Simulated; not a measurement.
Starting geometry of a relaxation of a model of amorphous carbon (C₂₀₀), as a machine-learned potential (CHGNet) left it. It is a model cell: composition and starting density were chosen by hand, and all elements were melted together.

```
CELL_PARAMETERS angstrom
     11.74938     0.00000     0.00000
      0.00000    11.74938     0.00000
      0.00000     0.00000    11.74938
ATOMIC_POSITIONS crystal
  C  0.21293 0.17946 0.57359
  C  0.15475 0.41353 0.43563
  C  0.72095 0.14618 0.13285
  C  0.55993 0.01649 0.42524
  C  0.87895 0.67953 0.38612
  C  0.61141 0.18591 0.15114
  C  0.53595 0.16832 0.05653
  C  0.51764 0.09912 0.77135
  C  0.98740 0.87881 0.75459
  C  0.08790 0.57241 0.00228
  C  0.17875 0.56775 0.29472
  C  0.71158 0.61081 0.27356
  C  0.40558 0.78506 0.06570
  C  0.53357 0.46825 0.80669
  C  0.43366 0.71714 0.16691
  C  0.59860 0.89206 0.41173
  C  0.93343 0.94084 0.44956
  C  0.01746 0.32585 0.34756
  C  0.59305 0.36837 0.39641
  C  0.79411 0.20738 0.66521
  C  0.96798 0.42376 0.29453
  C  0.49116 0.76475 0.27409
  C  0.30946 0.93098 0.58238
  C  0.84808 0.27082 0.85737
  C  0.56651 0.63456 0.66488
  C  0.92685 0.81525 0.09842
  C  0.83840 0.77501 0.02691
  C  0.92243 0.07654 0.77396
  C  0.88211 0.48780 0.95893
  C  0.52990 0.33715 0.95105
  C  0.55928 0.05948 0.53401
  C  0.90533 0.64131 0.48736
  C  0.39478 0.90011 0.07079
  C  0.43463 0.72899 0.86435
  C  0.66049 0.70920 0.67510
  C  0.30438 0.87862 0.69251
  C  0.78693 0.58162 0.94579
  C  0.95615 0.44417 0.86794
  C  0.46798 0.84197 0.83763
  C  0.06204 0.07716 0.20182
  C  0.60348 0.80244 0.49913
  C  0.79522 0.85264 0.59483
  C  0.55235 0.35872 0.59855
  C  0.96997 0.22976 0.40436
  C  0.46802 0.52365 0.52111
  C  0.70565 0.55315 0.04244
  C  0.47027 0.24588 0.99219
  C  0.03585 0.17319 0.48616
  C  0.10001 0.86183 0.32522
  C  0.77590 0.04884 0.54980
  C  0.36179 0.03658 0.57523
  C  0.84275 0.74887 0.76741
  C  0.13014 0.30300 0.72806
  C  0.95028 0.55566 0.14287
  C  0.43469 0.33594 0.27034
  C  0.44417 0.20696 0.27070
  C  0.66248 0.09712 0.58322
  C  0.38441 0.00940 0.31672
  C  0.94569 0.99372 0.95826
  C  0.35467 0.43052 0.65786
  C  0.15293 0.17337 0.47368
  C  0.52233 0.52473 0.20988
  C  0.64480 0.33166 0.89181
  C  0.81048 0.32684 0.62949
  C  0.67303 0.18996 0.65190
  C  0.85148 0.19586 0.39950
  C  0.00611 0.99004 0.52998
  C  0.61070 0.37046 0.78298
  C  0.92299 0.56399 0.56098
  C  0.73724 0.69330 0.76705
  C  0.81764 0.16270 0.78610
  C  0.94578 0.97816 0.83304
  C  0.16468 0.05726 0.26044
  C  0.45780 0.43305 0.59901
  C  0.49635 0.97505 0.25283
  C  0.45824 0.49191 0.40659
  C  0.48121 0.57012 0.32377
  C  0.75326 0.32713 0.92946
  C  0.12204 0.22951 0.08924
  C  0.13882 0.20055 0.97142
  C  0.97565 0.87237 0.36329
  C  0.22002 0.67763 0.27095
  C  0.76522 0.82689 0.29594
  C  0.48199 0.97483 0.12520
  C  0.44032 0.42240 0.18296
  C  0.29002 0.93889 0.36462
  C  0.72309 0.01856 0.30427
  C  0.73985 0.83706 0.01938
  C  0.12329 0.57326 0.88809
  C  0.30506 0.67523 0.18107
  C  0.91958 0.75027 0.19794
  C  0.30119 0.33039 0.06093
  C  0.23991 0.14795 0.29128
  C  0.14282 0.38635 0.54772
  C  0.67053 0.40512 0.31350
  C  0.35955 0.12353 0.29228
  C  0.25997 0.16699 0.95060
  C  0.47383 0.01985 0.60193
  C  0.81348 0.38753 0.02943
  C  0.15401 0.75234 0.33973
  C  0.50971 0.56885 0.75382
  C  0.90031 0.29402 0.05273
  C  0.86073 0.46539 0.31679
  C  0.52809 0.04693 0.04100
  C  0.63419 0.81113 0.95472
  C  0.89132 0.63580 0.20026
  C  0.58408 0.27863 0.69027
  C  0.31479 0.13666 0.61239
  C  0.72490 0.46237 0.10813
  C  0.96942 0.92659 0.06829
  C  0.89588 0.38959 0.67945
  C  0.80704 0.93684 0.49092
  C  0.14430 0.33091 0.33735
  C  0.48655 0.20407 0.72211
  C  0.80003 0.29971 0.42342
  C  0.52926 0.86763 0.30514
  C  0.92747 0.72187 0.85413
  C  0.19108 0.21940 0.36547
  C  0.83452 0.58974 0.30285
  C  0.88244 0.67045 0.96442
  C  0.17693 0.55880 0.60583
  C  0.05205 0.21352 0.89768
  C  0.96230 0.57564 0.02227
  C  0.55439 0.16593 0.25375
  C  0.73633 0.93709 0.10127
  C  0.16608 0.61328 0.49665
  C  0.93154 0.22146 0.94630
  C  0.31183 0.32323 0.66547
  C  0.52298 0.62293 0.12937
  C  0.58864 0.05711 0.30886
  C  0.34094 0.24774 0.98760
  C  0.20336 0.30770 0.13069
  C  0.96438 0.48079 0.62209
  C  0.89466 0.78759 0.31709
  C  0.01544 0.98988 0.14821
  C  0.19539 0.29479 0.61982
  C  0.68817 0.79046 0.58912
  C  0.41277 0.63546 0.78814
  C  0.51987 0.62414 0.55433
  C  0.62152 0.69062 0.94018
  C  0.80469 0.12191 0.30847
  C  0.55748 0.88793 0.90699
  C  0.14396 0.49358 0.19864
  C  0.39129 0.70973 0.97050
  C  0.90573 0.36636 0.79592
  C  0.70557 0.64023 0.86876
  C  0.56196 0.00731 0.93360
  C  0.35268 0.59903 0.99808
  C  0.60476 0.62684 0.04683
  C  0.49659 0.68170 0.35827
  C  0.27233 0.61140 0.08857
  C  0.27871 0.53630 0.67223
  C  0.32368 0.96402 0.00002
  C  0.09458 0.46911 0.63157
  C  0.85365 0.12565 0.58191
  C  0.78181 0.38453 0.33956
  C  0.02588 0.77936 0.82673
  C  0.14659 0.75473 0.80595
  C  0.06711 0.47986 0.83622
  C  0.00932 0.12565 0.70938
  C  0.47517 0.37685 0.37293
  C  0.87272 0.83141 0.68620
  C  0.16239 0.53187 0.40688
  C  0.02824 0.18625 0.15515
  C  0.47841 0.43846 0.91149
  C  0.15021 0.72609 0.45676
  C  0.98077 0.10732 0.58225
  C  0.72366 0.10914 0.85733
  C  0.01996 0.47956 0.20407
  C  0.40834 0.90723 0.75852
  C  0.18327 0.95081 0.30768
  C  0.53831 0.70749 0.47142
  C  0.65609 0.49156 0.22352
  C  0.81882 0.17154 0.20549
  C  0.69301 0.72183 0.27546
  C  0.19264 0.84290 0.73357
  C  0.72307 0.04763 0.06144
  C  0.63344 0.36464 0.50981
  C  0.40057 0.49201 0.98417
  C  0.77492 0.08215 0.95917
  C  0.16622 0.55424 0.08835
  C  0.75307 0.34375 0.52348
  C  0.11537 0.41804 0.74663
  C  0.46981 0.00270 0.72021
  C  0.26799 0.89145 0.47976
  C  0.06719 0.21092 0.76992
  C  0.89353 0.09779 0.97760
  C  0.09079 0.91511 0.57256
  C  0.37922 0.42077 0.08624
  C  0.18138 0.37623 0.22507
  C  0.72714 0.91562 0.38958
  C  0.74958 0.92848 0.21473
  C  0.30182 0.60955 0.76390
  C  0.37826 0.22230 0.67305
  C  0.91807 0.22542 0.14711
  C  0.09712 0.89814 0.68697
  C  0.61059 0.08370 0.84859
  C  0.19661 0.65222 0.82612
  C  0.16690 0.83578 0.50618
  C  0.28358 0.05354 0.96167
```

Calculation: PBE, scalar-relativistic without spin-orbit coupling (plane waves to 420 eV, PAW). Sampling: one k-point at (1/4, 1/4, 1/4); Fermi-Dirac width 0.05 eV; no spin polarisation. One k-point is coarse where levels lie close to the Fermi energy, as here: forces can move by some tenths of an eV/Å on a denser mesh. The cell may change its shape at fixed volume.

Bonds are counted up to C-C 1.80 Å.

**Question.** What does the relaxation do?

**Answer.** The energy falls by 93 meV/atom in 52 steps, and the largest force component goes from 4.03 to 0.025 eV/Å. Self-consistency was reached. Stress components of up to 7.5 GPa stay. Mean coordination at one set of cut-offs (metal atoms count anions alone where O, N, F or Cl are present): C 3.11 to 3.19. A later run seeded with moments kept them and lay lower, so this end isn't the lowest state found.

**Question.** How do the atoms move (Å, apart from the cell's own change and a common shift)?

**Answer.** 
```csv
atom,dx,dy,dz
C58,0.17,0.35,0.84
C44,-0.02,0.75,0.48
C68,-0.54,-0.61,-0.02
C94,0.67,0.34,-0.11
C51,-0.01,0.00,0.75
C187,0.27,-0.06,-0.66
C86,0.15,0.38,0.57
C49,0.32,0.17,0.53
C146,-0.48,-0.29,-0.27
C14,-0.47,-0.33,-0.26
C134,0.56,-0.17,-0.01
C60,0.43,0.08,0.38
C190,-0.48,0.23,-0.19
C66,-0.31,-0.26,0.31
C18,0.09,0.39,0.26
C171,0.27,0.20,0.33
C59,0.31,-0.25,-0.24
C34,0.41,-0.09,0.20
C48,-0.02,0.42,0.18
C2,0.39,0.18,-0.13
C23,-0.08,0.02,0.44
C115,0.44,0.03,0.02
C96,0.14,0.16,0.38
C83,-0.40,0.02,-0.18
C101,0.40,-0.07,0.16
C121,0.24,-0.34,-0.09
C185,0.05,0.21,0.36
C75,0.28,-0.12,-0.28
C132,-0.29,0.21,-0.17
C154,-0.12,0.30,0.22
C4,-0.38,0.01,-0.09
C177,0.35,-0.05,-0.15
C184,-0.30,0.13,0.19
C155,-0.02,0.07,-0.37
C100,0.33,0.10,0.17
C136,0.26,0.25,-0.08
C1,0.24,0.24,-0.15
C21,0.09,0.27,0.23
C36,-0.09,-0.10,0.33
C135,0.29,-0.09,-0.19
C37,-0.25,-0.19,-0.14
C163,0.29,0.16,-0.06
C180,0.20,-0.13,-0.24
C178,0.09,-0.26,-0.17
C143,0.02,0.32,0.02
C107,0.00,-0.17,-0.27
C110,0.24,-0.11,-0.18
C72,0.09,-0.28,-0.12
C9,-0.12,-0.26,-0.13
C194,-0.05,0.10,0.29
C172,-0.31,-0.01,0.01
C140,-0.29,0.01,-0.07
C152,0.27,-0.03,0.14
C138,0.27,0.00,0.12
C126,0.29,0.01,0.03
C114,0.04,0.16,0.24
C157,-0.14,-0.25,-0.06
C166,0.25,0.00,0.14
C61,-0.02,0.27,-0.08
C128,0.16,0.10,0.20
C70,-0.26,-0.03,-0.07
C170,-0.05,-0.07,0.25
C43,0.02,-0.17,-0.21
C52,-0.25,-0.09,0.02
C120,-0.16,-0.19,-0.07
C65,-0.02,-0.12,-0.23
C40,0.21,-0.13,-0.08
C117,-0.19,-0.17,-0.03
C41,-0.25,-0.01,-0.05
C196,-0.09,-0.23,0.00
C57,0.03,-0.22,-0.09
C103,0.03,0.19,0.14
C92,-0.20,0.13,0.00
C137,-0.23,0.02,-0.06
C29,-0.13,-0.20,-0.03
C139,-0.23,-0.06,-0.02
C165,-0.23,-0.03,-0.06
C123,-0.12,-0.19,-0.07
C73,0.23,0.01,0.05
C46,-0.18,-0.09,-0.12
C11,0.13,0.19,-0.01
C102,-0.10,-0.21,-0.01
C176,-0.09,-0.17,0.13
C19,0.07,-0.16,-0.15
C63,-0.19,-0.12,-0.01
C5,0.19,0.07,-0.10
C199,-0.07,0.18,-0.12
C113,0.03,0.21,-0.06
C189,-0.17,0.13,-0.04
C118,-0.05,0.19,-0.09
C81,0.20,0.00,0.08
C162,-0.18,-0.13,0.01
C35,-0.19,0.01,-0.09
C108,0.01,0.14,0.16
C158,-0.07,-0.13,0.15
C181,-0.11,0.18,0.00
C16,-0.20,-0.01,-0.05
C125,0.18,-0.02,-0.09
C74,0.11,-0.12,-0.12
C141,-0.07,-0.07,0.18
C26,0.17,-0.08,-0.07
C53,0.02,0.08,-0.18
C99,-0.10,-0.16,-0.06
C31,-0.05,-0.19,0.03
C28,0.02,0.03,0.19
C82,0.08,0.18,-0.01
C8,-0.06,0.07,0.18
C91,0.19,-0.01,-0.04
C78,-0.12,-0.08,-0.13
C179,-0.17,0.04,-0.09
C148,-0.13,0.11,-0.08
C150,-0.19,0.01,-0.01
C27,0.09,-0.15,-0.06
C175,-0.03,0.00,-0.18
C47,-0.05,0.09,0.15
C98,0.08,-0.03,0.16
C142,0.14,-0.01,0.11
C153,-0.01,0.02,-0.18
C39,0.12,0.00,0.14
C50,-0.03,-0.16,-0.08
C191,-0.15,-0.08,-0.06
C195,-0.04,-0.13,0.11
C193,0.16,0.02,0.07
C22,-0.17,0.00,-0.02
C71,-0.06,-0.03,-0.16
C116,-0.15,0.01,-0.09
C54,-0.08,-0.13,-0.08
C42,-0.15,-0.08,-0.04
C156,0.13,0.09,0.07
C25,-0.15,-0.06,-0.06
C200,0.09,0.07,-0.13
C20,-0.02,-0.03,-0.16
C174,0.00,-0.12,0.11
C79,-0.14,0.07,-0.04
C90,-0.04,0.12,-0.10
C93,0.14,0.08,0.02
C3,0.10,-0.12,-0.03
C85,-0.11,0.10,-0.06
C45,-0.08,-0.10,-0.09
C198,0.07,-0.11,0.08
C147,0.09,-0.02,0.12
C69,-0.09,0.09,-0.07
C149,-0.12,-0.03,-0.07
C30,-0.08,0.09,0.08
C112,-0.04,-0.14,-0.03
C13,-0.14,0.04,-0.01
C119,0.07,0.12,-0.04
C104,-0.13,0.03,-0.04
C105,0.13,-0.05,0.03
C38,-0.10,-0.10,-0.03
C24,-0.07,-0.03,-0.12
C131,-0.05,0.08,0.10
C6,0.09,-0.08,-0.08
C89,-0.01,-0.13,-0.03
C88,0.11,-0.08,0.02
C55,-0.01,0.05,-0.12
C122,0.07,0.08,-0.08
C186,0.12,0.01,-0.05
C109,-0.10,-0.05,-0.07
C192,-0.11,-0.04,-0.06
C32,-0.01,0.13,0.02
C161,0.02,0.00,-0.13
C159,-0.11,-0.07,0.01
C164,0.02,-0.10,0.07
C133,-0.01,0.12,0.04
C145,-0.06,-0.05,-0.09
C56,0.08,0.08,0.01
C33,-0.05,0.04,-0.10
C12,0.02,0.02,-0.11
C168,0.02,-0.06,-0.10
C106,0.08,-0.05,-0.06
C183,-0.10,-0.01,-0.05
C10,-0.09,-0.04,-0.05
C167,0.02,0.10,-0.03
C169,0.04,-0.09,0.04
C130,-0.02,-0.04,-0.09
C84,-0.09,-0.01,-0.04
C97,0.02,0.05,0.08
C129,-0.09,0.02,-0.03
C197,-0.05,-0.05,0.07
C127,0.02,0.00,-0.09
C160,0.02,0.09,0.03
C151,-0.06,0.06,-0.03
C67,0.01,0.08,0.04
C87,-0.05,-0.07,0.01
C144,-0.08,0.04,-0.01
C182,0.06,-0.01,-0.05
C124,0.08,0.02,-0.02
C64,0.04,-0.02,-0.07
C188,-0.03,0.05,0.06
C76,0.00,-0.02,-0.08
C15,-0.05,0.03,-0.05
C17,0.02,-0.07,0.01
C95,0.06,-0.03,-0.03
C7,-0.07,-0.01,0.01
C62,-0.05,0.04,-0.03
C111,0.01,0.02,-0.06
C77,-0.05,0.01,-0.03
C173,-0.03,-0.01,-0.02
C80,0.01,-0.01,0.00
```
